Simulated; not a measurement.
# A computed series for GaP: response to strain

Consider GaP in the zinc blende structure (space group F-43m, No. 216).

GaP has the cubic space group F-43m (No. 216), the zinc blende structure, Pearson symbol cF8. Conventional cell: a = b = c = 5.506 Å, α = β = γ = 90.00°. Ga on 4a sees 4 P at 2.384 Å (tetrahedral). P on 4d sees 4 Ga at 2.384 Å (tetrahedral). (Neighbours: up to the widest gap in distance over summed covalent radii, below 1.35, at either atom; cation-cation and far metal-metal contacts left out.)
(The calculation used a cell of 2 atoms; values per cell refer to that cell.)

Strains are applied to the cell and any free atomic positions relax.

Level of theory: PBE/PAW, no spin-orbit coupling.

Notes on the quantities. hole mass: degenerate bands, along [100]. The heavy-hole value at −1.00 % (0.34 mₑ) falls below the trend of its neighbours; this is numerical scatter, not an effect of strain.

```tsv
change	volume per atom	gap character	electron mass	hole mass
base	20.86 Å³	direct at Γ	0.10 mₑ (at Γ)	0.098, 0.40, 0.40 mₑ (at Γ)
isotropic strain −3.00 %	19.04 Å³	indirect, Γ → Γ–X (87 % along)	1.2 mₑ along k, 0.22 mₑ across (off the special points)	0.13, 0.35, 0.35 mₑ (at Γ)
isotropic strain −2.50 %	19.34 Å³	indirect, Γ → Γ–X (87 % along)	1.2 mₑ along k, 0.23 mₑ across (off the special points)	0.13, 0.36, 0.36 mₑ (at Γ)
isotropic strain −1.50 %	19.94 Å³	indirect, Γ → Γ–X (87 % along)	1.1 mₑ along k, 0.23 mₑ across (off the special points)	0.12, 0.37, 0.37 mₑ (at Γ)
isotropic strain −1.00 %	20.25 Å³	indirect, Γ → Γ–X (87 % along)	1.1 mₑ along k, 0.23 mₑ across (off the special points)	0.11, 0.34, 0.34 mₑ (at Γ)
isotropic strain +0.50 %	21.18 Å³	direct at Γ	0.094 mₑ (at Γ)	0.092, 0.40, 0.40 mₑ (at Γ)
isotropic strain +1.00 %	21.50 Å³	direct at Γ	?	?
isotropic strain +2.00 %	22.14 Å³	direct at Γ	0.074 mₑ (at Γ)	0.073, 0.43, 0.43 mₑ (at Γ)
isotropic strain +2.50 %	22.47 Å³	direct at Γ	0.068 mₑ (at Γ)	0.066, 0.43, 0.43 mₑ (at Γ)
isotropic strain +3.00 %	22.80 Å³	direct at Γ	0.061 mₑ (at Γ)	0.060, 0.44, 0.44 mₑ (at Γ)
```

Task: Some entries are withheld; estimate them.

Result: 
- isotropic strain +1.00 %, electron mass: 0.088 mₑ (at Γ)
- isotropic strain +1.00 %, hole mass: 0.085, 0.41, 0.41 mₑ (at Γ)

Effective masses come from finite differences of ±0.01 Å⁻¹. Along k means along the line from Γ to the band edge. No phonon test of stability was made. The real GaP has an indirect gap at ambient pressure; at its own relaxed cell, which is slightly too large, PBE puts the Γ valley lowest, and at 1 % compression it too gives an indirect gap.
